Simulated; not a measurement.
Base system: PbI2 (space group P6_3/mmc, No. 194; a = 4.3977 Å, c = 14.8453 Å; a hypothetical phase, not in the database extracts checked).

Calculations: Kohn–Sham DFT with the PBE-D3(BJ) functional, run with PAW and 420 eV plane waves, spin-orbit coupling left out, earlier PAW set.

Carriers are added at fixed cell with a uniform background; the Fermi–Dirac width is that of 300 K.

One change was made to it. Results:

```json
[
 {"quantity": "Fermi level relative to the doped band's edge (positive inside the band; to 0.05 eV)", "base": "–", "after": "+0.15 eV"},
 {"quantity": "gap character", "base": "indirect, Γ → K", "after": "indirect, Γ → K"},
 {"quantity": "largest internal atomic displacement", "base": "–", "after": "0.011 Å"}
]
```

**Question.** Name the change that was made.
A. holes 2.0×10^21 cm⁻³
B. electrons 5.0×10^21 cm⁻³
C. electrons 2.0×10^21 cm⁻³

**Answer.** A, holes 2.0×10^21 cm⁻³. For comparison, the Fermi level from band edge in the other runs: electrons 5.0×10^21 cm⁻³ gives +0.70 eV; electrons 2.0×10^21 cm⁻³ gives +0.45 eV.

Charged cell with a jellium background: band edges are those of the host's band count, energies are not comparable with the neutral cell, and many-body gap narrowing is missing. Spin-orbit coupling, missing from the scalar runs, can matter with I and Pb. No phonon test of stability was made.
